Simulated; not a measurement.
Take Mg2Sn (space group Fm-3m, No. 225; a = 6.746 Å) as the base.

Modification: a negative pressure, −2 GPa.

Levels (PAW): PBEsol (420 eV, no spin-orbit coupling); r2SCAN (500 eV, no spin-orbit coupling).

The geometry is relaxed with PBEsol.

- PBEsol band gap = zero
- PBEsol gap character = absent

**Question.** How does going to r2SCAN change the hole mass, band gap, electron mass and gap character?

**Answer.** The hole mass (degenerate bands, along [100]) is 0.11, 0.25, 0.25 mₑ (at Γ); the band gap changes from zero to 0.12 eV; the electron mass amounts to 1.0 mₑ along k, 0.14 mₑ across (at X); the gap character becomes indirect, Γ → X (PBEsol: absent).

Single points use the geometry relaxed with PBEsol. Their cutoffs differ, which shifts pressures a little. Load acts through the strain it causes; cell and atoms are relaxed under it. Effective masses come from finite differences of ±0.01 Å⁻¹. Along k means along the line from Γ to the band edge. Stability against distortions was not tested.
